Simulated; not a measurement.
## rock-salt YAs (0 0 1) on zinc-blende GaAs (0 0 1) (film strained to the substrate, started from cuts of the bulks and a machine-learned relaxation; slabs As6Ga5 and As4Y4, which can lie off the formulas)

A periodic stack without vacuum, rock-salt YAs (0 0 1) on zinc-blende GaAs (0 0 1) (film strained to the substrate, started from cuts of the bulks and a machine-learned relaxation; slabs As6Ga5 and As4Y4, which can lie off the formulas): substrate slab As6Ga5, film As4Y4, surface cells [[1, 0], [1, 1]] and [[1, 0], [1, 1]], film strained by -1.4 and -1.4 %, outermost planes As/As and AsY/AsY as cut, which need not be the usual terminations and can put a slab off its formula.

The start was prepared with a machine-learned potential, and the result is one local minimum, with the in-plane cell held and forces under 0.04 eV/Å; the film can end far from its bulk form.

Computed with PBE (plane waves to 420 eV, PAW). Spin–orbit coupling is left out; the runs are not spin-polarised; PBE gaps are too small against experiment. Its k-point mesh 8×8×1, Fermi–Dirac width 0.05 eV.

- interface area: 16.5 Å²
- period: 27.48 Å
- heights between the nearest atoms of the two slabs at the two interfaces: 2.23 and 2.20 Å
- As–Y contacts across the interfaces within 1.22 times the sum of covalent radii: 4, mean 3.10 Å
- As–As contacts across the interfaces within 1.22 times the sum of covalent radii: 2, mean 2.60 Å
- estimate of the barrier: withheld, since the Fermi level falls at or inside a band of the host, which a slab this thin can't settle
- slope of the mean potential energy in the substrate: +5.2 MV/cm × e

```
CELL_PARAMETERS angstrom
      4.06201     0.00011    -0.08512
      0.00017     4.06277     0.01429
     -0.24851    -0.23924    27.49184
ATOMIC_POSITIONS crystal
  As 0.89493 0.44323 0.14140
  As 0.52943 0.93922 0.03902
  As 0.94656 0.44899 0.35096
  As 0.42826 0.94735 0.24626
  As 0.99038 0.35376 0.55940
  As 0.46586 0.96713 0.45583
  Ga 0.91851 0.94497 0.19440
  Ga 0.37973 0.44100 0.08909
  Ga 0.95681 0.95010 0.40375
  Ga 0.43635 0.44928 0.29909
  Ga 0.48870 0.47490 0.50914
  As 0.23465 0.92787 0.74730
  As 0.67103 0.42806 0.64345
  As 0.21447 0.93806 0.95907
  As 0.75268 0.43401 0.85556
  Y  0.73908 0.42807 0.74829
  Y  0.16921 0.92019 0.64051
  Y  0.72142 0.43772 0.95902
  Y  0.25422 0.93383 0.85123
```
